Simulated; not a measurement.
## Band gap of ZrO2 (cubic fluorite structure, relaxed from a CdCl2-type start, Fm-3m, No. 225) at several levels of theory

No measured value is used here.

```csv
level (code),value (eV),cell (Å³/atom)
PBE,3.32,11.16
PBEsol,3.33,10.82
PBE-D3(BJ),…,10.97
```

Task: What belongs in the gaps?

Result: 
- PBE-D3(BJ), value (eV): 3.36

Computed values are for a static lattice. Levels without +SOC have no spin–orbit coupling; where heavier elements are present it shifts gaps, mostly down, and can invert bands.  PBE, PBEsol, PBE-D3(BJ): the gap is read on the k mesh or supercell of the run alone and can be too large. Each level is taken at its own relaxed cell. The program's density-functional and Hartree–Fock values are scalar-relativistic unless marked +SOC, with PAW data made under PBE.

The start was made by putting Zr and O into the CdCl2 prototype. It relaxed to the fluorite structure of cubic zirconia, a high-temperature phase that on a static lattice is a saddle point held by its symmetry.
